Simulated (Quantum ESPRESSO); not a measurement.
Output of a Quantum ESPRESSO run (abridged):

```
     G-vector sticks info
     --------------------
     sticks:   dense  smooth     PW     G-vecs:    dense   smooth      PW
     Sum        5025    5025   1347               225159   225159   31173

     bravais-lattice index     =            3
     lattice parameter (alat)  =      16.2029  a.u.
     unit-cell volume          =    2126.9241 (a.u.)^3
     number of atoms/cell      =           17
     number of atomic types    =            3
     number of electrons       =       218.00
     number of Kohn-Sham states=          131
     kinetic-energy cutoff     =      85.0000  Ry
     charge density cutoff     =     340.0000  Ry
     scf convergence threshold =      1.0E-10
     mixing beta               =       0.7000
     number of iterations used =            8  plain     mixing
     Exchange-correlation= SLA  PW   NOGX NOGC
                           (   1   4   0   0   0   0   0)

     crystal axes: (cart. coord. in units of alat)
               a(1) = (   0.500000   0.500000   0.500000 )
               a(2) = (  -0.500000   0.500000   0.500000 )
               a(3) = (  -0.500000  -0.500000   0.500000 )

     reciprocal axes: (cart. coord. in units 2 pi/alat)
               b(1) = (  1.000000  0.000000  1.000000 )
               b(2) = ( -1.000000  1.000000  0.000000 )
               b(3) = (  0.000000 -1.000000  1.000000 )

     ./Y.upf
     Pseudo is Norm-conserving + core correction, Zval = 11.0
     Using radial grid of 1724 points,  6 beta functions with:

     ./Ga.upf
     Pseudo is Norm-conserving + core correction, Zval = 13.0
     Using radial grid of 1858 points,  6 beta functions with:

     ./Pt.upf
     Pseudo is Norm-conserving + core correction, Zval = 18.0
     Using radial grid of 1340 points,  8 beta functions with:

     atomic species   valence    mass     pseudopotential
     Y                11.00    88.90580     Y ( 1.00)
     Ga               13.00    69.72300     Ga( 1.00)
   [... lines left out ...]
        10        Ga     tau(  10) = (   0.0000000   0.7020300   0.0000000  )
        11        Ga     tau(  11) = (   0.0000000   0.5000000   0.2500000  )
        12        Ga     tau(  12) = (  -0.5000000   0.0000000   0.2500000  )
        13        Ga     tau(  13) = (  -0.2500000   0.0000000   0.5000000  )
        14        Ga     tau(  14) = (  -0.2500000   0.5000000   0.0000000  )
        15        Ga     tau(  15) = (  -0.5000000   0.2500000   0.0000000  )
        16        Ga     tau(  16) = (   0.0000000   0.2500000   0.5000000  )
        17        Pt     tau(  17) = (   0.0000000   0.0000000   0.0000000  )

     number of k points=     4  Gaussian smearing, width (Ry)=  0.0037
                       cart. coord. in units 2pi/alat
        k(    1) = (   0.0000000   0.0000000   0.0000000), wk =   0.0740741
        k(    2) = (   0.0000000  -0.3333333   0.3333333), wk =   0.8888889
        k(    3) = (  -0.3333333   0.6666667  -0.3333333), wk =   0.5925926
        k(    4) = (   0.0000000   0.0000000   0.6666667), wk =   0.4444444

     Dense  grid:   225159 G-vectors     FFT dimensions: (  90,  90,  90)

     Initial potential from superposition of free atoms

     starting charge     217.9600, renormalised to     218.0000
     Self-consistent Calculation

     iteration #  1     ecut=    85.00 Ry     beta= 0.70
     Davidson diagonalization with overlap
     ethr =  1.00E-02,  avg # of iterations =  3.0

     Threshold (ethr) on eigenvalues was too large:
     Diagonalizing with lowered threshold

     Davidson diagonalization with overlap
     ethr =  3.08E-04,  avg # of iterations =  3.8

     total energy              =   -2421.41044782 Ry
     estimated scf accuracy    <       0.72290982 Ry

     iteration #  2     ecut=    85.00 Ry     beta= 0.70
     Davidson diagonalization with overlap
     ethr =  3.32E-04,  avg # of iterations =  4.0

     total energy              =   -2421.33749547 Ry
     estimated scf accuracy    <       3.41710315 Ry

     iteration #  3     ecut=    85.00 Ry     beta= 0.70
     Davidson diagonalization with overlap
     ethr =  3.32E-04,  avg # of iterations =  3.2

     total energy              =   -2421.81611370 Ry
     estimated scf accuracy    <       0.03308284 Ry

   [... 7 blocks of this kind left out ...]

     iteration # 11     ecut=    85.00 Ry     beta= 0.70
     Davidson diagonalization with overlap
     ethr =  2.99E-12,  avg # of iterations =  4.5

     total energy              =   -2421.82785398 Ry
     estimated scf accuracy    <          4.4E-10 Ry

     iteration # 12     ecut=    85.00 Ry     beta= 0.70
     Davidson diagonalization with overlap
     ethr =  2.01E-13,  avg # of iterations =  4.0
     End of self-consistent calculation

          k = 0.0000 0.0000 0.0000 ( 28075 PWs)   bands (ev):

   -86.1563 -40.1960 -40.1960 -40.1960 -29.4081 -29.4031 -29.4031 -29.4031
    -9.5786  -9.5786  -9.5786  -9.5475  -9.5475  -9.5475  -9.5148  -9.4873
    -9.4873  -9.4873  -9.4731  -9.4731  -2.1167  -2.0797  -2.0797  -2.0797
    -2.0433  -2.0433  -2.0433  -2.0012  -2.0012  -1.9610  -1.9610  -1.9610
    -1.9548  -1.9548  -1.9548  -1.9511  -1.9511  -1.9430  -1.9430  -1.9430
    -1.9417  -1.9417  -1.9395  -1.9228  -1.9228  -1.9228  -1.9028  -1.8935
    -1.8935  -1.8935  -1.8800  -1.8800  -1.8800  -1.8195  -1.8195  -1.8195
    -1.8142  -1.8142  -1.8080  -1.7815  -1.7815  -1.7756  -1.7633  -1.7633
    -1.7633  -1.7494  -1.7494  -1.7494  -1.7494  -1.7494  -1.7378  -1.7378
    -1.7378  -1.7080  -1.7080  -1.7080  -1.6599  -1.6562  -1.6562  -1.6562
     2.3272   4.6414   4.6414   5.9944   6.5335   6.5335   6.5335   6.8935
     6.8935   6.8935   7.9053   7.9053   8.3828   8.3828   8.3828  10.0119
    10.0119  10.0119  10.4824  10.4824  11.1142  11.1142  11.1142  11.8781
    11.8781  11.8781  13.5345  13.5345  13.5345  13.7622  14.0761  14.0761
    14.2867  14.2867  14.2867  15.3716  15.3716  15.3716  15.6844  15.6844
    15.6844  15.7424  15.8251  15.8251  15.8251  16.0508  16.0508  16.0508
    16.0578  16.0578  16.0578

          k = 0.0000-0.3333 0.3333 ( 28124 PWs)   bands (ev):

   -86.1563 -40.1960 -40.1960 -40.1960 -29.4068 -29.4043 -29.4032 -29.4031
    -9.5753  -9.5738  -9.5599  -9.5412  -9.5372  -9.5275  -9.5266  -9.5085
    -9.5030  -9.4890  -9.4848  -9.4779  -2.0904  -2.0605  -2.0581  -2.0574
    -2.0481  -2.0408  -2.0388  -2.0117  -2.0099  -2.0006  -1.9862  -1.9778
    -1.9748  -1.9724  -1.9618  -1.9606  -1.9538  -1.9504  -1.9464  -1.9455
    -1.9398  -1.9316  -1.9251  -1.9198  -1.9191  -1.9175  -1.9115  -1.9059
    -1.8954  -1.8845  -1.8756  -1.8639  -1.8585  -1.8313  -1.8292  -1.8110
    -1.8073  -1.8046  -1.8025  -1.7877  -1.7870  -1.7826  -1.7804  -1.7657
    -1.7635  -1.7604  -1.7571  -1.7516  -1.7509  -1.7408  -1.7159  -1.7153
    -1.7127  -1.7090  -1.7031  -1.6941  -1.6741  -1.6677  -1.6645  -1.6600
   [... lines left out ...]
     the Fermi energy is    12.9539 ev
!    total energy              =   -2421.82785398 Ry
   [... lines left out ...]
     atom    5 type  2   force =     0.00152119    0.00000000   -0.00000000
     atom    6 type  2   force =    -0.00152119   -0.00000000    0.00000000
     atom    7 type  2   force =     0.00000000   -0.00000000   -0.00152119
     atom    8 type  2   force =     0.00000000   -0.00000000    0.00152119
     atom    9 type  2   force =     0.00000000   -0.00152119    0.00000000
     atom   10 type  2   force =     0.00000000    0.00152119    0.00000000
     atom   11 type  2   force =    -0.00000000    0.00000000    0.00000000
     atom   12 type  2   force =     0.00000000   -0.00000000    0.00000000
     atom   13 type  2   force =     0.00000000   -0.00000000    0.00000000
     atom   14 type  2   force =     0.00000000    0.00000000   -0.00000000
     atom   15 type  2   force =     0.00000000   -0.00000000    0.00000000
     atom   16 type  2   force =    -0.00000000    0.00000000   -0.00000000
     atom   17 type  3   force =     0.00000000    0.00000000    0.00000000

     Total force =     0.003726     Total SCF correction =     0.000008

          total   stress  (Ry/bohr**3)                   (kbar)     P=      -46.93
  -0.00031899  -0.00000000   0.00000000          -46.93       -0.00        0.00
  -0.00000000  -0.00031899  -0.00000000           -0.00      -46.93       -0.00
   0.00000000  -0.00000000  -0.00031899            0.00       -0.00      -46.93

   JOB DONE.
```

### Question
Reconstruct the input of this run.

### Answer
Other spellings and defaults could give the same log, and not every line can be read from it. The input that was run (DFT, LDA (PW92), plane waves, PseudoDojo standard norm-conserving (LDA) pseudopotentials):

```fortran
&control
   calculation = 'scf'
   prefix = 'pwscf'
   outdir = './tmp'
   pseudo_dir = './'
   tprnfor = .true.
   tstress = .true.
/
&system
   ibrav = 3
   celldm(1) = 16.202946430
   nat = 17
   ntyp = 3
   ecutwfc = 85
   occupations = 'smearing'
   smearing = 'gauss'
   degauss = 0.0036749
/
&electrons
   conv_thr = 1.0d-10
/
ATOMIC_SPECIES
Y     88.9058  Y.upf
Ga    69.7230  Ga.upf
Pt   195.0840  Pt.upf
ATOMIC_POSITIONS angstrom
Y    -2.143557500    2.143557500    2.143557500
Y     2.143557500    2.143557500    2.143557500
Y    -2.143557500   -2.143557500    2.143557500
Y    -2.143557500    2.143557500   -2.143557500
Ga   -2.554863313    0.000000000    0.000000000
Ga   -6.019366687    0.000000000    0.000000000
Ga    0.000000000    0.000000000    2.554863313
Ga    0.000000000    0.000000000    6.019366687
Ga    0.000000000    2.554863313    0.000000000
Ga    0.000000000    6.019366687    0.000000000
Ga    0.000000000    4.287115000    2.143557500
Ga   -4.287115000    0.000000000    2.143557500
Ga   -2.143557500    0.000000000    4.287115000
Ga   -2.143557500    4.287115000    0.000000000
Ga   -4.287115000    2.143557500    0.000000000
Ga    0.000000000    2.143557500    4.287115000
Pt    0.000000000    0.000000000    0.000000000
K_POINTS automatic
3 3 3  0 0 0
```

The starting cell comes from a database of computed structures (which also holds hypothetical and non-ambient phases and stackings), without a prior relaxation at this level. Spin polarisation is off. With a pressure of about -5 GPa the cell is away from its equilibrium volume at this level.
